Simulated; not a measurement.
Terminations of the (111)A surface of zinc-blende CdTe (Cd plane on top), measured from the surface '2x2 with 2 H on 4 top atoms'. Atoms come from or go to: Br: ½ Br2(g), Cd: hcp Cd, H: ½ H2(g), I: ½ I2(g), In: tetragonal indium, Mg: hcp Mg, N: ½ N2(g), O: ½ O2(g), Si: silicon, Te: trigonal Te. ΔE is the energy of forming the row's surface from that one (negative: more stable at these reservoirs); the vacuum level's shift is aligned on the shared bottom. No zero-point or thermal terms. These are constructed structures in small cells; real faces may alloy, dewet or reconstruct in larger ones, and not all known structures of the face are among them. Slabs of about 17 Å with all that they carry, Fermi-Dirac smearing of 0.025 eV. Bottom of the slabs: H caps. Relaxed from the named starts with such symmetry as they have, on meshes of like density; energies extrapolated to zero smearing; no spin-orbit coupling, no U. Spin-polarised runs, if any, are marked in brackets, and their order is one that fits the cell; the others ran without spin. Where a second, spin-polarised start was run, the lower counts. A dash marks a value that is undefined for that row (no clear gap, or no work function of a gapped slab) or was not read reliably on its mesh.

These are PBE (plane waves to 420 eV, PAW) values and carry that method's errors.

```csv
surface,atoms added per 1x1,ΔE per 1x1 (eV),slab gap (eV),shift of the vacuum level (eV),work function (eV)
"2x2 In adatom at H3 (2 Cd–Te bonds broke) [spin, 0.8 μB a cell]","-0.5 H, +0.25 In",0.16,–,-1.31,3.48
2x2 Si adatom at H3,"-0.5 H, +0.25 Si",0.48,–,-1.04,–
I on every top atom,"-0.5 H, +1 I",[?],–,0.64,6.51
NH2 on every top atom,"+1.5 H, +1 N",0.04,–,-0.27,5.50
2x2 Te adatom at H3,"-0.5 H, +0.25 Te",-0.24,0.79,-0.50,–
"2x2 with 3 H on 4 top atoms [spin start, no net moment]",+0.25 H,0.41,–,0.72,6.57
"Te trimer, 2x2 (1 Te–Te bonds broke)","-0.5 H, +0.75 Te",-0.39,0.69,-0.12,–
Br on every top atom,"+1 Br, -0.5 H",-0.91,–,1.57,7.44
2x2 Mg adatom at T4,"-0.5 H, +0.25 Mg",0.13,0.49,-1.37,–
2x2 Cd vacancy,"-0.25 Cd, -0.5 H",-0.26,1.10,-0.99,–
2x2 Te adatom at T4 (1 Te–Te bonds broke),"-0.5 H, +0.25 Te",-0.21,0.57,-0.48,–
2x2 O adatom at H3 (3 Cd–O bonds formed),"-0.5 H, +0.25 O",-0.19,0.77,-0.83,–
```

Question: Fill in the missing entries.

Answer: 
- I on every top atom, ΔE per 1x1 (eV): -0.80
